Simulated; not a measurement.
Cell of (CdSe)6/(AgBr)6 rock salt (001) superlattice on CdSe (CdSe held in this type, which need not be the stable form), with its geometry taken from a PBE run:

```
CELL_PARAMETERS angstrom
      4.05606     0.00000     0.00000
      0.00000     4.05606     0.00000
      0.00000     0.00000    35.16877
ATOMIC_POSITIONS crystal
  Cd 0.00000 0.00000 0.00345
  Se 0.50000 0.50000 0.00060
  Cd 0.50000 0.50000 0.08188
  Se 0.00000 0.00000 0.08356
  Cd 0.00000 0.00000 0.16556
  Se 0.50000 0.50000 0.16433
  Cd 0.50000 0.50000 0.24564
  Se 0.00000 0.00000 0.24687
  Cd 0.00000 0.00000 0.32932
  Se 0.50000 0.50000 0.32764
  Cd 0.50000 0.50000 0.40775
  Se 0.00000 0.00000 0.41059
  Ag 0.00000 0.00000 0.48968
  Br 0.50000 0.50000 0.49456
  Ag 0.50000 0.50000 0.57917
  Br 0.00000 0.00000 0.57782
  Ag 0.00000 0.00000 0.66255
  Br 0.50000 0.50000 0.66337
  Ag 0.50000 0.50000 0.74865
  Br 0.00000 0.00000 0.74782
  Ag 0.00000 0.00000 0.83202
  Br 0.50000 0.50000 0.83337
  Ag 0.50000 0.50000 0.92152
  Br 0.00000 0.00000 0.91664
```

Computed with PBE with spin-orbit coupling (plane waves to 420 eV, PAW).  Its k-point mesh 8×8×1, Fermi–Dirac width 0.01 eV.

**Question.** Give the plane-averaged electrostatic potential energy of an electron along the normal (the smooth PAW potential), about its mean over the cell.

**Answer.** 
| z (Å) | V (eV) |
|---|---|
| 0.000 | -4.66 |
| 0.440 | -3.68 |
| 0.733 | -0.79 |
| 1.172 | 4.58 |
| 1.612 | 5.42 |
| 1.905 | 3.84 |
| 2.345 | -1.90 |
| 2.784 | -4.58 |
| 3.077 | -4.36 |
| 3.517 | -1.28 |
| 3.956 | 4.38 |
| 4.396 | 5.81 |
| 4.689 | 4.86 |
| 5.129 | -0.51 |
| 5.568 | -4.13 |
| 5.861 | -4.67 |
| 6.301 | -2.52 |
| 6.741 | 3.19 |
| 7.034 | 5.33 |
| 7.473 | 5.15 |
| 7.913 | 0.48 |
| 8.206 | -2.92 |
| 8.646 | -4.69 |
| 9.085 | -3.00 |
| 9.378 | 0.10 |
| 9.818 | 5.12 |
| 10.258 | 5.63 |
| 10.697 | 2.08 |
| 10.990 | -1.77 |
| 11.430 | -4.49 |
| 11.869 | -3.86 |
| 12.163 | -1.38 |
| 12.602 | 4.25 |
| 13.042 | 5.49 |
| 13.335 | 4.24 |
| 13.774 | -1.38 |
| 14.214 | -4.57 |
| 14.507 | -4.56 |
| 14.947 | -1.84 |
| 15.386 | 3.85 |
| 15.679 | 5.72 |
| 16.119 | 5.65 |
| 16.559 | 1.39 |
| 16.852 | -4.45 |
| 17.291 | -9.82 |
| 17.731 | -6.10 |
| 18.171 | 3.00 |
| 18.464 | 5.78 |
| 18.903 | 6.61 |
| 19.343 | 4.88 |
| 19.636 | 0.40 |
| 20.076 | -8.28 |
| 20.515 | -9.21 |
| 20.808 | -4.73 |
| 21.248 | 3.76 |
| 21.687 | 6.36 |
| 21.980 | 6.34 |
| 22.420 | 3.66 |
| 22.860 | -4.96 |
| 23.153 | -9.32 |
| 23.592 | -8.17 |
| 24.032 | 0.57 |
| 24.325 | 4.90 |
| 24.765 | 6.55 |
| 25.204 | 5.57 |
| 25.644 | -0.42 |
| 25.937 | -6.62 |
| 26.377 | -9.90 |
| 26.816 | -4.00 |
| 27.109 | 2.15 |
| 27.549 | 6.08 |
| 27.988 | 6.26 |
| 28.282 | 4.80 |
| 28.721 | -2.55 |
| 29.161 | -9.56 |
| 29.454 | -9.33 |
| 29.893 | -1.83 |
| 30.333 | 5.24 |
| 30.626 | 6.47 |
| 31.066 | 6.20 |
| 31.505 | 2.20 |
| 31.945 | -6.88 |
| 32.238 | -9.77 |
| 32.678 | -6.38 |
| 33.117 | 2.11 |
| 33.410 | 5.14 |
| 33.850 | 5.96 |
| 34.290 | 3.32 |
| 34.583 | -0.72 |
| 35.022 | -4.20 |
